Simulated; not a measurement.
Start of a relaxation of polar orthorhombic HfO2 with Ca and one O vacancy, 48 sites, prepared with a machine-learned potential:

```yaml
crystal:
  lattice:
    - [10.58774, 0.00000, 0.00000]
    - [0.00000, 10.13816, 0.00000]
    - [0.00000, 0.00000, 5.10122]
  atoms:
    - { symbol: Ca, position: [0.26180, 0.37238, 0.26088] }
    - { symbol: Hf, position: [0.26841, 0.86081, 0.25925] }
    - { symbol: Hf, position: [0.76525, 0.36640, 0.26820] }
    - { symbol: Hf, position: [0.76334, 0.86403, 0.26016] }
    - { symbol: Hf, position: [0.47889, 0.36590, 0.77353] }
    - { symbol: Hf, position: [0.48400, 0.86139, 0.76448] }
    - { symbol: Hf, position: [0.97681, 0.38151, 0.78300] }
    - { symbol: Hf, position: [0.98529, 0.87265, 0.74511] }
    - { symbol: Hf, position: [0.25008, 0.11805, 0.79188] }
    - { symbol: Hf, position: [0.23321, 0.63059, 0.75621] }
    - { symbol: Hf, position: [0.72712, 0.12796, 0.77560] }
    - { symbol: Hf, position: [0.73128, 0.63256, 0.76785] }
    - { symbol: Hf, position: [0.01068, 0.12659, 0.23792] }
    - { symbol: Hf, position: [0.01717, 0.64009, 0.24988] }
    - { symbol: Hf, position: [0.51231, 0.13461, 0.26785] }
    - { symbol: Hf, position: [0.51819, 0.62783, 0.26769] }
    - { symbol: O, position: [0.44127, 0.46929, 0.11365] }
    - { symbol: O, position: [0.42927, 0.96532, 0.11567] }
    - { symbol: O, position: [0.92482, 0.47394, 0.11850] }
    - { symbol: O, position: [0.92460, 0.97272, 0.08775] }
    - { symbol: O, position: [0.32021, 0.46563, 0.65142] }
    - { symbol: O, position: [0.31661, 0.95426, 0.62635] }
    - { symbol: O, position: [0.81482, 0.46931, 0.62196] }
    - { symbol: O, position: [0.82444, 0.98061, 0.58644] }
    - { symbol: O, position: [0.07444, 0.04627, 0.60420] }
    - { symbol: O, position: [0.07218, 0.52135, 0.58163] }
    - { symbol: O, position: [0.56615, 0.02753, 0.61994] }
    - { symbol: O, position: [0.56987, 0.53053, 0.61831] }
    - { symbol: O, position: [0.18440, 0.03244, 0.13139] }
    - { symbol: O, position: [0.16518, 0.54425, 0.08126] }
    - { symbol: O, position: [0.67637, 0.02823, 0.11304] }
    - { symbol: O, position: [0.68712, 0.53467, 0.12205] }
    - { symbol: O, position: [0.13272, 0.76699, 0.50385] }
    - { symbol: O, position: [0.64095, 0.26166, 0.51720] }
    - { symbol: O, position: [0.63744, 0.76872, 0.51552] }
    - { symbol: O, position: [0.10835, 0.25712, 0.97646] }
    - { symbol: O, position: [0.11224, 0.78394, 0.00407] }
    - { symbol: O, position: [0.61544, 0.26771, 0.02184] }
    - { symbol: O, position: [0.61346, 0.76496, 0.01497] }
    - { symbol: O, position: [0.37582, 0.22060, 0.01537] }
    - { symbol: O, position: [0.36241, 0.73001, 0.00542] }
    - { symbol: O, position: [0.85861, 0.23377, 0.00464] }
    - { symbol: O, position: [0.86513, 0.73735, 0.00254] }
    - { symbol: O, position: [0.37921, 0.22078, 0.52737] }
    - { symbol: O, position: [0.38695, 0.72914, 0.50414] }
    - { symbol: O, position: [0.91477, 0.25115, 0.49145] }
    - { symbol: O, position: [0.88553, 0.73781, 0.50699] }
```

The numbers are results of PBE (plane waves to 420 eV, PAW), not measurements. No spin–orbit coupling. Its k-point mesh 2×2×4, Fermi–Dirac width 0.01 eV.

Held fixed: nothing of the cell; free forces relaxed under 0.03 eV/Å.

Question: What does it relax into, and how much energy is released?

Answer: The energy falls by 1.577 eV, and the end has space group P1.

```yaml
crystal:
  lattice:
    - [10.68336, -0.00492, -0.86147]
    - [-0.00471, 10.43985, -0.02507]
    - [-0.41506, -0.01261, 5.17040]
  atoms:
    - { symbol: Ca, position: [0.27426, 0.36687, 0.25635] }
    - { symbol: Hf, position: [0.27289, 0.84927, 0.28053] }
    - { symbol: Hf, position: [0.77096, 0.35501, 0.26366] }
    - { symbol: Hf, position: [0.77073, 0.85083, 0.26382] }
    - { symbol: Hf, position: [0.47564, 0.39217, 0.81421] }
    - { symbol: Hf, position: [0.48083, 0.89499, 0.82306] }
    - { symbol: Hf, position: [0.98197, 0.39784, 0.81656] }
    - { symbol: Hf, position: [0.98165, 0.89547, 0.80447] }
    - { symbol: Hf, position: [0.23682, 0.09447, 0.87141] }
    - { symbol: Hf, position: [0.23042, 0.60218, 0.81849] }
    - { symbol: Hf, position: [0.72649, 0.10268, 0.81144] }
    - { symbol: Hf, position: [0.72883, 0.60063, 0.81652] }
    - { symbol: Hf, position: [0.00614, 0.13881, 0.25228] }
    - { symbol: Hf, position: [0.02131, 0.64387, 0.25784] }
    - { symbol: Hf, position: [0.52261, 0.14763, 0.27010] }
    - { symbol: Hf, position: [0.52221, 0.64489, 0.26818] }
    - { symbol: O, position: [0.39442, 0.51306, 0.08895] }
    - { symbol: O, position: [0.38733, 0.99815, 0.11282] }
    - { symbol: O, position: [0.88462, 0.50230, 0.09084] }
    - { symbol: O, position: [0.88427, 0.00130, 0.08073] }
    - { symbol: O, position: [0.29312, 0.44853, 0.64827] }
    - { symbol: O, position: [0.30366, 0.97003, 0.61749] }
    - { symbol: O, position: [0.80305, 0.45753, 0.61126] }
    - { symbol: O, position: [0.80678, 0.96502, 0.59866] }
    - { symbol: O, position: [0.06479, 0.04896, 0.61425] }
    - { symbol: O, position: [0.04602, 0.54007, 0.59715] }
    - { symbol: O, position: [0.55513, 0.03201, 0.60648] }
    - { symbol: O, position: [0.55112, 0.53511, 0.60729] }
    - { symbol: O, position: [0.13845, 0.99620, 0.11815] }
    - { symbol: O, position: [0.12579, 0.50606, 0.06965] }
    - { symbol: O, position: [0.63741, 0.99275, 0.08991] }
    - { symbol: O, position: [0.63979, 0.49483, 0.09446] }
    - { symbol: O, position: [0.20181, 0.70689, 0.47422] }
    - { symbol: O, position: [0.70471, 0.21013, 0.47502] }
    - { symbol: O, position: [0.70411, 0.71060, 0.47773] }
    - { symbol: O, position: [0.11189, 0.24138, 0.02372] }
    - { symbol: O, position: [0.11409, 0.76021, 0.99210] }
    - { symbol: O, position: [0.61621, 0.25241, 0.99711] }
    - { symbol: O, position: [0.61413, 0.75077, 0.99299] }
    - { symbol: O, position: [0.36979, 0.23334, 0.97327] }
    - { symbol: O, position: [0.36273, 0.75075, 0.99707] }
    - { symbol: O, position: [0.86164, 0.24489, 0.99346] }
    - { symbol: O, position: [0.86413, 0.74647, 0.98576] }
    - { symbol: O, position: [0.45325, 0.27763, 0.48701] }
    - { symbol: O, position: [0.44957, 0.78508, 0.48634] }
    - { symbol: O, position: [0.96261, 0.28714, 0.47726] }
    - { symbol: O, position: [0.95442, 0.79420, 0.46650] }
```
